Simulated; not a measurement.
A structure of (W,Ta) alloy cell TaW7 (body-centred cubic start) off equilibrium:

```yaml
crystal:
  lattice:
    - [1.59948, -4.79893, -4.79906]
    - [4.79897, 1.59991, 4.79897]
    - [-4.79906, -4.79893, 1.59948]
  atoms:
    - { symbol: W, position: [0.88064, 0.25248, 0.87424] }
    - { symbol: W, position: [0.93904, 0.12581, 0.43904] }
    - { symbol: Ta, position: [0.43655, 0.12759, 0.93655] }
    - { symbol: W, position: [0.50000, 0.00000, 0.50000] }
    - { symbol: W, position: [0.75319, 0.50000, 0.74681] }
    - { symbol: W, position: [0.81527, 0.37880, 0.31527] }
    - { symbol: W, position: [0.30995, 0.37396, 0.80995] }
    - { symbol: W, position: [0.37424, 0.25248, 0.38064] }
    - { symbol: W, position: [0.62576, 0.74752, 0.61936] }
    - { symbol: W, position: [0.69005, 0.62604, 0.19005] }
    - { symbol: W, position: [0.00000, 0.00000, 0.00000] }
    - { symbol: W, position: [0.18473, 0.62120, 0.68473] }
    - { symbol: W, position: [0.24682, 0.50000, 0.25319] }
    - { symbol: Ta, position: [0.56345, 0.87241, 0.06345] }
    - { symbol: W, position: [0.06096, 0.87419, 0.56096] }
    - { symbol: W, position: [0.11936, 0.74752, 0.12576] }
```

Computed with PBE (plane waves to 420 eV, PAW). Scalar-relativistic, without spin–orbit coupling; the runs are not spin-polarised. Its k-point mesh 5×6×5, Fermi–Dirac width 0.05 eV.

Problem. What forces act on the atoms (eV/Å, in the order given), and what is the pressure?

Solution. 
| atom | Fx | Fy | Fz |
|---|---|---|---|
| W1 | -0.428 | 0.248 | 0.107 |
| W2 | 0.001 | 0.291 | 0.001 |
| Ta3 | -0.135 | -0.079 | -0.135 |
| W4 | 0.000 | 0.000 | 0.000 |
| W5 | -0.287 | 0.000 | 0.287 |
| W6 | -0.094 | 0.357 | -0.094 |
| W7 | -0.021 | -0.182 | -0.021 |
| W8 | 0.107 | 0.248 | -0.428 |
| W9 | -0.107 | -0.248 | 0.428 |
| W10 | 0.021 | 0.182 | 0.021 |
| W11 | 0.000 | 0.000 | 0.000 |
| W12 | 0.094 | -0.357 | 0.094 |
| W13 | 0.287 | 0.000 | -0.287 |
| Ta14 | 0.135 | 0.079 | 0.135 |
| W15 | -0.001 | -0.291 | -0.001 |
| W16 | 0.428 | -0.248 | -0.107 |

Pressure: -0.31 GPa.
